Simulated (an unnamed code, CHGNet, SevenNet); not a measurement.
# How the lattice parameter c of SnS2 (P6₃mc, No. 186; layered, two layers per cell) moves with the method

No measured value is used here.

```tsv
level (code)	value (Å)
CHGNet 0.3.0	12.751
SevenNet-l3i5	13.402
LDA (unnamed code)	?
PBE (unnamed code)	?
PBEsol (unnamed code)	12.168
PBE-D3(BJ) (unnamed code)	11.648
PBE-D4 (unnamed code)	11.644
```

Complete the blanks.


- LDA (unnamed code), value (Å): 11.427
- PBE (unnamed code), value (Å): 13.842

CHGNet 0.3.0, SevenNet-l3i5, LDA, PBE, PBEsol, PBE-D3(BJ), PBE-D4: the relaxation could not lower the start's symmetry, so the cell can be a saddle point above a distorted one. The layers are stacked along c and held together mostly by dispersion, which plain PBE lacks, so c depends strongly on the method. SevenNet-l3i5, trained on PBE and PBE+U data, likewise gives a long c. The unnamed code's density-functional and Hartree–Fock values are scalar-relativistic unless marked +SOC, with PAW data made under PBE.

Machine-learned potentials (CHGNet 0.3.0, SevenNet-l3i5) are trained on DFT data: a solid inside that data is no test of them.
